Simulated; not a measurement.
Short convergence ladders for a (100) slab of ScBi (cut from a parent of space group no. 225; 8 atoms in the cell)

```xyz
8
Lattice="4.2470 0.0000 0.0000 -4.2470 4.2470 0.0000 0.0000 0.0000 23.0092" Properties=species:S:1:pos:R:3 pbc="T T T"
Bi     0.0000     0.0000    10.0031
Bi    -2.1235     2.1235     7.0000
Bi     0.0000     0.0000    16.0092
Bi    -2.1235     2.1235    13.0061
Sc     0.0000     0.0000     7.0000
Sc    -2.1235     2.1235    10.0031
Sc     0.0000     0.0000    13.0061
Sc    -2.1235     2.1235    16.0092
```

Base method: LDA (PW92), default PAW files made with PBE (plane waves).

Base settings: basis.ecutwfc = 30.9 Ry; kpoints.mp_grid.grid = 5 5 1; hamiltonian.xc = lda; hamiltonian.pseudopotentials = {kind: paw} (the program's default PAW files); scf.occupations.method = gaussian; scf.occupations.width = 0.0073 Ry.

The count of work is k-points × plane waves × bands × iterations; it is no time. Core times come from one kind of shared machine, to one figure; runs under 30 s give none.

**The vacuum**

The mesh stays at the base's, so the ladder's end is converged at best in this setting alone.

Only quantities that move along the ladder and can be compared are tabulated.

```csv
vacuum between outermost atoms (Å),free energy less the last step's (meV/atom),largest difference of a force vector from the last step's (eV/Å),count of work / last
3.0,-190.71,0.806,0.26
4.0,-71.84,0.599,0.38
5.0,-13.75,0.113,0.36
6.0,-1.60,0.035,0.38
7.0,0.34,0.011,0.41
8.0,0.35,0.006,0.44
10.0,0.08,0.001,0.49
12.0,0.02,0.001,0.54
14.0,0.01,0.001,0.59
17.0,0.01,0.000,0.66
20.0,0.01,0.000,0.74
25.0,0.00,0.001,0.87
30.0,0.00,0.000,1.0
```

Smallest vacuum between outermost atoms (Å) that holds the free energy within 1 meV/atom of the last step, with all finer ones: 7.0, at 0.41 of the last step's count of work; the step before is off by 1.6 meV/atom.

Smallest vacuum between outermost atoms (Å) that holds the forces within 0.005 eV/Å of the last step, with all finer ones: 10.0; the step before is off by 0.006 eV/Å.

**The k-point mesh**

Only quantities that move along the ladder and can be compared are tabulated.

| kpoints.mp_grid.grid | free energy less the last step's (meV/atom) | largest difference of a force vector from the last step's (eV/Å) | count of work / last | core time / last (rough) |
|---|---|---|---|---|
| 2 2 1 | 257.31 | 0.610 | 0.032 | – |
| 3 3 1 | 34.64 | 0.255 | 0.025 | – |
| 4 4 1 | 4.97 | 0.067 | 0.050 | – |
| 5 5 1 | 0.15 | 0.037 | 0.050 | – |
| 6 6 1 | -0.90 | 0.026 | 0.095 | – |
| 7 7 1 | -0.32 | 0.017 | 0.083 | – |
| 8 8 1 | -0.19 | 0.008 | 0.12 | – |
| 9 9 1 | -0.17 | 0.005 | 0.12 | – |
| 11 11 1 | -0.07 | 0.003 | 0.17 | – |
| 13 13 1 | 0.06 | 0.000 | 0.23 | 0.2 |
| 15 15 1 | 0.11 | 0.002 | 0.30 | 0.3 |
| 17 17 1 | 0.09 | 0.001 | 0.38 | 0.4 |
| 20 20 1 | -0.07 | 0.000 | 0.55 | 0.6 |
| 24 24 1 | -0.01 | 0.001 | 0.76 | 0.8 |
| 28 28 1 | 0.00 | 0.000 | 1.0 | 1 |

Coarsest kpoints.mp_grid.grid that holds the free energy within 1 meV/atom of the last step, with all finer ones: 5 5 1, at 0.050 of the last step's count of work; the step before is off by 5.0 meV/atom.

Coarsest kpoints.mp_grid.grid that holds the forces within 0.01 eV/Å of the last step, with all finer ones: 8 8 1, at 0.12 of the last step's count of work; the step before is off by 0.017 eV/Å.

**The plane-wave cutoff**

The mesh stays at the base's, so the ladder's end is converged at best in this setting alone.

Only quantities that move along the ladder and can be compared are tabulated.

```tsv
basis.ecutwfc	free energy less the last step's (meV/atom)	largest difference of a force vector from the last step's (eV/Å)	count of work / last
15.4 Ry	4040.34	0.260	0.14
18.4 Ry	718.23	0.026	0.19
21.7 Ry	89.65	0.007	0.21
26.1 Ry	3.31	0.001	0.28
30.9 Ry	0.92	0.000	0.35
37.1 Ry	0.35	0.000	0.47
46.3 Ry	0.12	0.000	0.65
61.7 Ry	0.00	0.000	1.0
```

Coarsest basis.ecutwfc that holds the free energy within 0.5 meV/atom of the last step, with all finer ones: 37.1 Ry; the step before is off by 0.92 meV/atom.

Coarsest basis.ecutwfc that holds the forces within 0.005 eV/Å of the last step, with all finer ones: 26.1 Ry, at 0.28 of the last step's count of work; the step before is off by 0.007 eV/Å.

On the base run: the starting cell comes from a database of computed structures (which also holds hypothetical and non-ambient phases and stackings), without a prior relaxation at this level. The slab is cut from that crystal, and its faces are unrelaxed. Its lattice was rescaled by up to half a per cent.

Keys are those of the program.
